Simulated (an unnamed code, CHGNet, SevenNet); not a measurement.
# Energy of stishovite (SiO2) less that of α-quartz (SiO2), by level of theory

Reference value: 117 meV/atom (measured, 298 K, copied from a table, unchecked, enthalpy difference at 298.15 K and 1 bar of assessed values, no zero-point or thermal part removed; as tabulated in Holland et al. (2018), doi:10.1093/petrology/egy048).

```tsv
level (code)	value (meV/atom)
CHGNet-r²SCAN (CHGNet)	[?]
SevenNet-0 (SevenNet)	191
SevenNet-l3i5 (SevenNet)	190
LDA (unnamed code)	[?]
PBE (unnamed code)	188
PBEsol (unnamed code)	[?]
PBE-D3(BJ) (unnamed code)	92
PBE-D4 (unnamed code)	90
rVV10 (unnamed code)	163
r²SCAN (unnamed code)	[?]
HSE06 (unnamed code)	166
PBE0 (unnamed code)	165
```

### Question
Fill in the missing entries.

### Answer

- CHGNet-r²SCAN (CHGNet), value (meV/atom): 139
- LDA (unnamed code), value (meV/atom): 2
- PBEsol (unnamed code), value (meV/atom): 68
- r²SCAN (unnamed code), value (meV/atom): 143

Differences against the reference: CHGNet-r²SCAN +22 meV/atom, SevenNet-0 +74 meV/atom, SevenNet-l3i5 +73 meV/atom, LDA -115 meV/atom, PBE +71 meV/atom, PBEsol -49 meV/atom, PBE-D3(BJ) -25 meV/atom, PBE-D4 -27 meV/atom, rVV10 +46 meV/atom, r²SCAN +26 meV/atom, HSE06 +49 meV/atom, PBE0 +48 meV/atom.

Nearest, and too close to rank with a margin of 5 meV/atom (twice that across the reference) picked here for doubts on the reference and the settings, and for temperature and zero-point motion: CHGNet-r²SCAN (+22 meV/atom), PBE-D3(BJ) (-25 meV/atom), r²SCAN (+26 meV/atom), PBE-D4 (-27 meV/atom). Farthest off: LDA (-115 meV/atom). No level tried lands within 10 meV/atom. Even the nearest is off by 22 meV/atom. Every level orders the two phases as the reference does.

The measured value isn't corrected to a static lattice, so vibrations enter the comparison.  Values are at the level's own relaxed cell; PBE0 at the r²SCAN cell. The unnamed code's density-functional and Hartree–Fock values are scalar-relativistic unless marked +SOC, with PAW data made under PBE.

Machine-learned potentials (CHGNet-r²SCAN, SevenNet-0, SevenNet-l3i5) are trained on DFT data, which may include these solids.

Differences are worked out from the printed values.
